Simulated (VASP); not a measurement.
**MgS: energy against strain**

MgS (rock salt, Fm-3m, 17.813 Å³/atom and stress up to 0.02 GPa in the relaxed cell, cube axes along x, y and z) under a strain ε along a cube axis (axis z), the other axes held. PBE in VASP (plane waves, PAW), 480 eV, 10×10×10 Γ-centred mesh, Gaussian smearing 0.05 eV; ions are relaxed, or left where forces stay under 0.02 eV/Å, within the symmetry of each cell.

Here s stands for strain and y for E less E0.

```csv
strain (%),E less E0 (meV/atom)
-3.00,?
-1.50,1.89
-1.00,0.83
-0.50,0.21
0.00,0.00
0.50,0.18
1.00,0.73
1.50,1.62
```

Fit y of the 7 rows that show it with a parabola. Least squares gives y = 0.000 - 0.0743·s + 0.7800·s². Residuals (row less fit): 0.024, -0.024, -0.022, 0.000, 0.022, 0.024, -0.024; standard error 0.029 (degrees of freedom: 4). Twice the quadratic coefficient over the volume, 2 × 0.7800 meV × 10⁴ × 0.1602 / 17.813 Å³, is the elastic constant C11 = 140 ± 2 GPa (± standard error of the fit, which holds the terms cut off).

Question: What does the fit predict for y at s = -3.00, and how far is the calculated value from it?

Answer: y = 0.000 - 0.0743 × (-3.0) + 0.7800 × (-3.0)² = 7.243 meV/atom. The calculation gives 8.00 meV/atom, 0.757 meV/atom above the prediction (9.5 % of the range of y in the table). The row lies outside the fitted rows, so this is an extrapolation. From the scatter of the fitted rows alone, a prediction at this place has a standard error of 0.109 meV/atom, so the miss is 6.9 times that.

A polynomial of degree 3 through the 12 other runs of the series gives 7.97 there, so most of the miss is curvature that the fit leaves out. Rows are the converged runs of the series near zero and its far end, less any whose ions stayed unrelaxed beside relaxed ones; series whose fitted rows scatter by over a few per cent of the range, as at a crossing or softening among them, aren't shown in this form. Most that stay on the fit to the last digits aren't either.
